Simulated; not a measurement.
Worked sum: surface energy of the ZrSiS(001) slab, the mean of its two faces

Consider the surface energy of the ZrSiS(001) slab, the mean of its two faces. Reaction: 4 ZrSiS (P4/nmm) → cell A.

A: a slab of ZrSiS (P4/nmm) cut along (001), 12 atoms, square cell of 3.55 Å (12.6 Å²), symmetry P4/nmm within 0.02 Å, 14.4 Å thick under 16 Å of vacuum, in-plane vectors held at the crystal's; planes from bottom to top: S | Zr | Si2 | Zr | S × 2 | Zr | Si2 | Zr | S; all atoms within 0.5 Å of the crystal's sites, in a cell too small to show a reconstruction; the host is a cell whose start was taken from, or built on, an entry of a structure database, and that this text hasn't matched to a measured one; spin state with PBE: run without spin.

Method: PAW, neutral cells at 0 K with nuclei at rest, on structures from PBE. The program runs with its default PAW set. A dispersion term (D3(BJ), or D4 for r2SCAN) was computed beside these levels and is taken off wherever the name lacks it.

Total energies of the cells in eV, at zero smearing width. They compare only within one column; the weights balance every element.

```tsv
cell	atoms	weight	PBE
A: ZrSiS(001) slab	12	+1	-22901.20076
ZrSiS (P4/nmm)	6	−2	-11450.80383
```

PBE: (-22901.20076) − 2 × (-11450.80383) = 0.4069 eV; dividing by 2 × 12.621 Å² and converting at 16.022 J/m² per eV/Å² gives 0.26 J/m².
